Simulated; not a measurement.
A run: RuO2 with a change (B on a Ru site); PBE (PAW, spin-orbit coupling left out).

Input:

Input:
```yaml
crystal:
  lattice:
    - [4.5233906436, 0, -3.1190178789]
    - [0, 4.5233906436, -3.1190178789]
    - [0, 4.5233906436, 3.1190178789]
  atoms:
    - { symbol: B, position: [0.5019218254, 0.7470313853, 0.749614382] }
    - { symbol: Ru, position: [0.4970343511, 0.2481129373, 0.2434356554] }
    - { symbol: Ru, position: [-0.003459432, 0.0043963191, -0.0093517598] }
    - { symbol: Ru, position: [0.0012342272, 0.5001549996, 0.5052180016] }
    - { symbol: O, position: [0.8006429481, 0.7510200282, 0.0563815975] }
    - { symbol: O, position: [0.8036335992, 0.2491469684, 0.5554650847] }
    - { symbol: O, position: [0.3021071228, 0.1937112289, 0.5024987121] }
    - { symbol: O, position: [0.3000200083, 0.7070806547, -0.007398888] }
    - { symbol: O, position: [0.6986974606, 0.8026897886, 0.5063816818] }
    - { symbol: O, position: [0.6973017064, 0.3068133397, -0.0080568456] }
    - { symbol: O, position: [0.1970088909, 0.7490289709, 0.4520658586] }
    - { symbol: O, position: [0.1890435927, 0.2537751045, 0.9378504772] }
basis: { ecutwfc: 420, ecutrho_ratio: 4, xc_grid: 2, fft_grid_basis: typed }
kpoints: { mp_grid: { grid: [8, 8, 8] } }
hamiltonian:
  xc: pbe
  dispersion: none
  pseudopotentials: { kind: paw }
scf: { occupations: { method: fermi_dirac, width: 0.05 }, convergence: { dr2_threshold: 0.0000000012 } }
relax: { f_tol: 0.02, max_steps: 45 }
output: { forces: true, stress: true }
checkpoint: { write: state.ck, write_every: 1000 }
```

Output (explanatory and most iteration lines left out):

```
Relaxation: its limit of steps is 45 (relax.max_steps)
Pseudopotential: B, paw, valence charge 3
Pseudopotential: Ru, paw, valence charge 16
Pseudopotential: O, paw, valence charge 6
Crystal: 12 atoms, lattice volume = 127.637 Å³
Basis set: ecut = 420 eV, 2491 PW (Γ), exchange–correlation on 80×80×80 points (8 copies of the dense FFT grid, shifted against one another)
Bands: 62, of which v1, the nominal top of the filled ones, is band 50 counted from 1 (49 counted from 0)
Symmetry: 1 space group operations
Space group: P1 (ITA 1), of the structure as read, at distance tolerance 5.0e-5 Å
k-points: 260 of 512 (time reversal used)
Functional: x = pbe(κ = 0.804, μ = 0.2195149727645171), c = pbe(β = 0.06672455060314922)
SCF iter   1: F=—  HF=-22321.365491 eV  |F-HF|=—  |Δ(HF+E_count)|=         —  Δρ=1.35e-2  dr2=1.24e-1  ethr=1.77e-3  ⟨swp⟩=5.3  Hψ=55377  notcnv=0  defer=378
SCF iter   2: F=—  HF=-22321.356798 eV  |F-HF|=—  |Δ(HF+E_count)|=   8.69e-3  Δρ=8.35e-3  dr2=5.81e-2  ethr=1.26e-4  ⟨swp⟩=2.1  Hψ=34343  notcnv=0  defer=412
SCF 1 converged in 9 iterations: F = -22321.342070 eV  dr2 = 2.36e-10
relax step   1: F+E_penalty+E_count = -22321.34207045 eV  Δ(F+E_penalty+E_count) = +0.000e0 eV  max|allowed force component| = 1.406e0 eV/Å  Δτ_max = 0.0000 Å  (9 SCF iters, accepted)
Crystal: 12 atoms, lattice volume = 127.637 Å³
SCF iter   1: F=—  HF=-22321.739151 eV  |F-HF|=—  |Δ(HF+E_count)|=         —  Δρ=1.67e-2  dr2=1.75e-1  ethr=1.74e-4  ⟨swp⟩=1.0  Hψ=49396  notcnv=0  defer=490
SCF iter   2: F=—  HF=-22321.737190 eV  |F-HF|=—  |Δ(HF+E_count)|=   1.96e-3  Δρ=5.44e-3  dr2=1.92e-2  ethr=1.74e-4  ⟨swp⟩=3.0  Hψ=29996  notcnv=0  defer=490
SCF 2 converged in 9 iterations: F = -22321.733766 eV  dr2 = 3.14e-10
relax step   2: F+E_penalty+E_count = -22321.73376579 eV  Δ(F+E_penalty+E_count) = -3.917e-1 eV  max|allowed force component| = 6.907e-1 eV/Å  Δτ_max = 0.0706 Å  (9 SCF iters, accepted)
Crystal: 12 atoms, lattice volume = 127.637 Å³
SCF iter   1: F=—  HF=-22321.880495 eV  |F-HF|=—  |Δ(HF+E_count)|=         —  Δρ=1.50e-2  dr2=1.89e-1  ethr=2.09e-3  ⟨swp⟩=3.9  Hψ=34855  notcnv=0  defer=599
SCF iter   2: F=—  HF=-22321.876856 eV  |F-HF|=—  |Δ(HF+E_count)|=   3.64e-3  Δρ=7.00e-3  dr2=3.31e-2  ethr=1.91e-4  ⟨swp⟩=2.0  Hψ=20824  notcnv=0  defer=626
SCF 3 converged in 9 iterations: F = -22321.869901 eV  dr2 = 6.87e-10
relax step   3: F+E_penalty+E_count = -22321.86990145 eV  Δ(F+E_penalty+E_count) = -1.361e-1 eV  max|allowed force component| = 3.099e-1 eV/Å  Δτ_max = 0.0780 Å  (9 SCF iters, accepted)
Crystal: 12 atoms, lattice volume = 127.637 Å³
SCF iter   1: F=—  HF=-22321.901355 eV  |F-HF|=—  |Δ(HF+E_count)|=         —  Δρ=3.94e-3  dr2=6.80e-3  ethr=1.62e-4  ⟨swp⟩=3.2  Hψ=33772  notcnv=0  defer=554
SCF iter   2: F=—  HF=-22321.901255 eV  |F-HF|=—  |Δ(HF+E_count)|=   1.00e-4  Δρ=1.15e-3  dr2=8.11e-4  ethr=6.87e-6  ⟨swp⟩=2.0  Hψ=30599  notcnv=0  defer=553
SCF 4 converged in 8 iterations: F = -22321.901042 eV  dr2 = 2.65e-10
relax step   4: F+E_penalty+E_count = -22321.90104226 eV  Δ(F+E_penalty+E_count) = -3.114e-2 eV  max|allowed force component| = 6.880e-1 eV/Å  Δτ_max = 0.0265 Å  (8 SCF iters, accepted)
Crystal: 12 atoms, lattice volume = 127.637 Å³
SCF iter   1: F=—  HF=-22322.354412 eV  |F-HF|=—  |Δ(HF+E_count)|=         —  Δρ=2.45e-2  dr2=3.81e-1  ethr=2.70e-3  ⟨swp⟩=5.0  Hψ=40960  notcnv=0  defer=486
SCF iter   2: F=—  HF=-22322.320702 eV  |F-HF|=—  |Δ(HF+E_count)|=   3.37e-2  Δρ=7.81e-3  dr2=4.74e-2  ethr=3.85e-4  ⟨swp⟩=2.0  Hψ=29216  notcnv=0  defer=510
SCF 5 converged in 9 iterations: F = -22322.309409 eV  dr2 = 7.54e-10
relax step   5: F+E_penalty+E_count = -22322.30940868 eV  Δ(F+E_penalty+E_count) = -4.084e-1 eV  max|allowed force component| = 2.555e0 eV/Å  Δτ_max = 0.1956 Å  (9 SCF iters, accepted)
[...]
E sigma→0 (E₀):  -22325.551626 eV
Entropy (-TS):   -0.041372 eV (-3.448 meV/atom)
Fermi energy:    10.351855 eV
--- Forces (eV/Å), atoms counted from 1 ---
  atom   1  B      0.00654653    -0.00881375     0.00331482
  atom   2  Ru     0.01452505     0.00331232    -0.00049997
  atom   3  Ru     0.00873384     0.01183380    -0.00181029
  atom   4  Ru     0.01097341     0.01109025     0.00098193
  atom   5  O     -0.01216696    -0.00231676     0.00001032
  atom   6  O      0.00874874    -0.01321956    -0.00007911
  atom   7  O     -0.00174658    -0.00144598    -0.00028273
  atom   8  O     -0.00100797    -0.00190524     0.00153786
  atom   9  O     -0.01409076     0.01028167     0.00074885
  atom  10  O     -0.01634461     0.00782578    -0.00406039
  atom  11  O     -0.00139854    -0.01201412     0.00039991
  atom  12  O     -0.00277133    -0.00462362    -0.00026110
--- Stress (GPa, compression-positive) ---
        2.681556      -0.525612      -0.003497
       -0.525631       4.798974      -0.001242
       -0.003497      -0.001242      -9.935221
  P = ⅓ Tr σ = -0.8182 GPa (-8.182 kbar)
--- Relaxed structure (14 steps of the walk, 12 accepted, 0 SCFs on fresh bases) ---
  atoms:
    - { symbol: B, position: [0.5196168669581015, 0.636070706191078, 0.6545166747833318] }
    - { symbol: Ru, position: [0.4773815662121875, 0.2743145109367038, 0.250505270749032] }
    - { symbol: Ru, position: [0.008528665780084602, 0.00027463455563640554, 0.0025236462826784514] }
    - { symbol: Ru, position: [0.008509307296703073, 0.49515660883063733, 0.5076290502265838] }
    - { symbol: O, position: [0.8111886822469192, 0.7892474413142998, 0.09926348191120316] }
    - { symbol: O, position: [0.8190684253927811, 0.23468391344303163, 0.5525931457813469] }
    - { symbol: O, position: [0.2987291014993153, 0.24336368834109542, 0.4835790540770707] }
    - { symbol: O, position: [0.2987308497240679, 0.6860465360846922, 0.04089586897671199] }
    - { symbol: O, position: [0.6642922071962005, 0.7681247162921204, 0.533725689253275] }
    - { symbol: O, position: [0.6643327960100276, 0.3706113621767113, -0.06867371829986002] }
    - { symbol: O, position: [0.21184513786788756, 0.7630635908220902, 0.4737504871829045] }
    - { symbol: O, position: [0.2029626945157245, 0.2520040162119039, 0.9537953065757212] }
```

In so small a cell the defect repeats every few ångströms: this is an ordered compound, not a dilute defect. No Hubbard U is applied, and correlation can decide whether such a compound is a metal. All final runs are without spin polarisation. The cell was made from RuO2 in the rutile structure (space group P4_2/mnm, No. 136) by this change: B on a Ru site. The defect cell is not spin-polarised.
